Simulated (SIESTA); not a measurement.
SIESTA run on the (001) slab of CaBr2 (cut from a parent of space group no. 58; 12 atoms in the cell): self-consistent single point.

Level of theory: GGA PBEsol, numerical atomic orbitals TZP, PseudoDojo PBEsol standard norm-conserving potentials (rewritten from UPF to PSML) (SIESTA).

The change in words: vacuum of 8 angstrom (first run: 14 Å); Slab.DipoleCorrection: default → vacuum. Reference geometry:
```
CELL_PARAMETERS angstrom
      6.68825     0.00000     0.00000
      0.00000     6.94006     0.00000
      0.00000     0.00000    20.58139
ATOMIC_POSITIONS crystal
  Ca 0.00000 0.00000 0.44671
  Ca 0.50000 0.50000 0.34011
  Br 0.27545 0.32747 0.44671
  Br 0.72455 0.67253 0.44671
  Br 0.77545 0.17253 0.34011
  Br 0.22455 0.82747 0.34011
  Ca 0.00000 0.00000 0.65989
  Ca 0.50000 0.50000 0.55329
  Br 0.27545 0.32747 0.65989
  Br 0.72455 0.67253 0.65989
  Br 0.77545 0.17253 0.55329
  Br 0.22455 0.82747 0.55329
```

Reference input (self-consistent single point, DFT, GGA PBEsol, numerical atomic orbitals TZP, PseudoDojo PBEsol standard norm-conserving potentials (rewritten from UPF to PSML)): XC.functional = GGA; XC.authors = PBEsol; potentials = PseudoDojo PBEsol standard; PAO.BasisSize = TZP; PAO.EnergyShift = 0.01 Ry; MeshCutoff = 300 Ry; kgrid.MonkhorstPack = 2 2 1; OccupationFunction = FD; ElectronicTemperature = 50 meV; MaxSCFIterations = 150; SCF.Mixer.Method = Pulay; SCF.Mixer.Weight = 0.2. This run's input differs from it in these lines:

```diff
@@ -14,3 +14,3 @@
      0.000000000    1.037650086    0.000000000
-     0.000000000    0.000000000    3.077248217
+     0.000000000    0.000000000    2.180152342
 %endblock LatticeVectors
@@ -18,14 +18,14 @@
 %block AtomicCoordinatesAndAtomicSpecies
-     0.000000000    0.000000000   17.373782602  1
-     6.319475652    6.557404455   13.228079654  1
-     3.481399137    4.294706473   17.373782602  2
-     9.157552168    8.820102436   17.373782602  2
-     9.800874789    2.262697981   13.228079654  2
-     2.838076515   10.852110928   13.228079654  2
-     0.000000000    0.000000000   25.665110710  1
-     6.319475652    6.557404455   21.519407763  1
-     3.481399137    4.294706473   25.665110710  2
-     9.157552168    8.820102436   25.665110710  2
-     9.800874789    2.262697981   21.519407763  2
-     2.838076515   10.852110928   21.519407763  2
+     0.000000000    0.000000000   11.704606858  1
+     6.319475652    6.557404455    7.558898622  1
+     3.481399137    4.294706473   11.704606858  2
+     9.157552168    8.820102436   11.704606858  2
+     9.800874789    2.262697981    7.558898622  2
+     2.838076515   10.852110928    7.558898622  2
+     0.000000000    0.000000000   19.995940663  1
+     6.319475652    6.557404455   15.850232428  1
+     3.481399137    4.294706473   19.995940663  2
+     9.157552168    8.820102436   19.995940663  2
+     9.800874789    2.262697981   15.850232428  2
+     2.838076515   10.852110928   15.850232428  2
 %endblock AtomicCoordinatesAndAtomicSpecies
@@ -44,2 +44,3 @@
 ElectronicTemperature        50.0 meV
+Slab.DipoleCorrection        vacuum
```

The program printed (abridged):

```
        iscf     Eharris(eV)        E_KS(eV)     FreeEng(eV)     dDmax    Ef(eV) dHmax(eV)
   scf:    1    -7642.173661    -7634.205993    -7634.205993  1.658557 -4.073035  4.684149
Dipole moment in unit cell =       0.0000       0.0000       0.0000 D
Electric field for dipole correction =    -0.000000    -0.000000    -0.000000 eV/Ang/e
   scf:    2    -7635.490529    -7634.883081    -7634.883081  0.073326 -4.730832  3.319754
Dipole moment in unit cell =       0.0000       0.0000       0.0000 D
Electric field for dipole correction =    -0.000000    -0.000000    -0.000000 eV/Ang/e
   [... lines left out ...]
   scf:   10    -7635.412181    -7635.412180    -7635.412180  0.000092 -3.571925  0.000213
Dipole moment in unit cell =       0.0000       0.0000       0.0000 D
Electric field for dipole correction =    -0.000000    -0.000000    -0.000000 eV/Ang/e
   scf:   11    -7635.412180    -7635.412180    -7635.412180  0.000037 -3.571989  0.000020
Dipole moment in unit cell =       0.0000       0.0000       0.0000 D
Electric field for dipole correction =    -0.000000    -0.000000    -0.000000 eV/Ang/e
   scf:   12    -7635.412180    -7635.412180    -7635.412180  0.000003 -3.571983  0.000016
SCF Convergence by DM+H criterion
max |DM_out - DM_in|         :     0.0000026517
max |H_out - H_in|      (eV) :     0.0000156931
SCF cycle converged after 12 iterations

Using DM_out to compute the final energy and forces
Dipole moment in unit cell =       0.0000       0.0000       0.0000 D
Electric field for dipole correction =    -0.000000    -0.000000    -0.000000 eV/Ang/e

siesta: E_KS(eV) =            -7635.4122

siesta: E_KS - E_eggbox =     -7635.4122

siesta: Atomic forces (eV/Ang):
     1   -0.000000    0.000000   -0.202162
     2    0.000000   -0.000000    1.018334
     3   -0.044212    0.086718   -0.112627
     4    0.044212   -0.086718   -0.112627
     5   -0.268410    0.330059   -0.293420
     6    0.268410   -0.330059   -0.293420
     7    0.000000    0.000000   -1.018334
     8   -0.000000   -0.000000    0.202162
   [... lines left out ...]
siesta: FreeEng =     -7635.412180
siesta: Cell volume =        676.821722 Ang**3
siesta:         -12.08724339        -10.00539726  kBar
   [... lines left out ...]
     5    -0.346109    7.346109  Br
     6    -0.346109    7.346109  Br
     7     0.788724    9.211276  Ca
     8     0.412404    9.587596  Ca
     9    -0.346109    7.346109  Br
    10    -0.346109    7.346109  Br
    11    -0.254455    7.254455  Br
    12    -0.254455    7.254455  Br
 Total     0.000000

siesta: Electric dipole (a.u.)  =    0.000000    0.000000    0.000000
siesta: Electric dipole (Debye) =    0.000000    0.000000    0.000000
```

The run converged in 12 iterations. Against the reference run the free energy goes down by 1.0 meV/atom, the largest force goes from 1.030 to 1.018 eV/Å and the gap on the mesh goes from 3.110 to 3.124 eV. The slab has no dipole, so the dipole correction does nothing here. The real-space grid along the normal also went from 216 to 160 points, which changes its spacing slightly, so shifts this small may come from the grid rather than from the thinner vacuum.

The starting cell comes from a database of computed structures (which also holds hypothetical and non-ambient phases and stackings), without a prior relaxation at this level. The slab is cut from that crystal, and its faces are unrelaxed. Its lattice was rescaled by up to half a per cent. Spin polarisation is off, though cut faces can carry moments; a gap of a slab can lie between surface states. Values carry the incompleteness of an atom-centred basis. The basis of the alkali or alkaline-earth atoms may lack their empty d shell, which can raise the gap. Forces in this geometry exceed 1 eV/Å.
